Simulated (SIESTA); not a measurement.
Input and output of a self-consistent single point for Ca3BiP (P4mm, 5 atoms in the cell) (SIESTA).

Computed with GGA PBEsol, numerical atomic orbitals TZDP, PseudoDojo PBEsol standard norm-conserving potentials (rewritten from UPF to PSML) (SIESTA).

```yaml
crystal:
  lattice:
    - [5.40122, 0.00000, 0.00000]
    - [0.00000, 5.40122, 0.00000]
    - [0.00000, 0.00000, 5.40122]
  atoms:
    - { symbol: Ca, position: [0.00926, 0.50000, 0.50000] }
    - { symbol: Ca, position: [0.50000, 0.00000, 0.50000] }
    - { symbol: Ca, position: [0.50000, 0.50000, 0.00000] }
    - { symbol: Bi, position: [0.00000, 0.00000, 0.00000] }
    - { symbol: P, position: [0.50000, 0.50000, 0.50000] }
```

Reference input (self-consistent single point, DFT, GGA PBEsol, numerical atomic orbitals DZP, PseudoDojo PBEsol standard norm-conserving potentials (rewritten from UPF to PSML)): XC.functional = GGA; XC.authors = PBEsol; potentials = PseudoDojo PBEsol standard; PAO.BasisSize = DZP; PAO.EnergyShift = 0.01 Ry; MeshCutoff = 350 Ry; kgrid.MonkhorstPack = 2 2 2; OccupationFunction = FD; ElectronicTemperature = 1160.45 K; MaxSCFIterations = 150; SCF.Mixer.Method = Broyden; SCF.Mixer.Weight = 0.1. This run's input differs from it in these lines:

```diff
@@ -28,3 +28,3 @@
 XC.authors                   PBEsol
-PAO.BasisSize                DZP
+PAO.BasisSize                TZDP
 PAO.EnergyShift              0.01 Ry
```

Output (shortened):

```
reinit: Reading from file input.fdf

reinit: System Name: Ca3BiP
reinit: System Label: Ca3BiP

[...]

POLgen: Polarization orbital for state 3p
Split-norm parameter is too small, (degenerate 2nd zeta):   0.150000
stopping program
stopping program

Stopping Program from Node:    0
Stopping Program from Node:    0
```

The program stopped before any SCF iteration, while it built the basis of P: TZDP asks for a second polarization orbital, and the split-norm parameter of 0.15 was too small to make one distinct from the first. DZP has only one polarization orbital and doesn't meet this check.

The starting cell comes from a database of computed structures (which also holds hypothetical and non-ambient phases and stackings), without a prior relaxation at this level. Its lattice was rescaled by up to half a per cent. One atom was moved a little off its site on purpose.
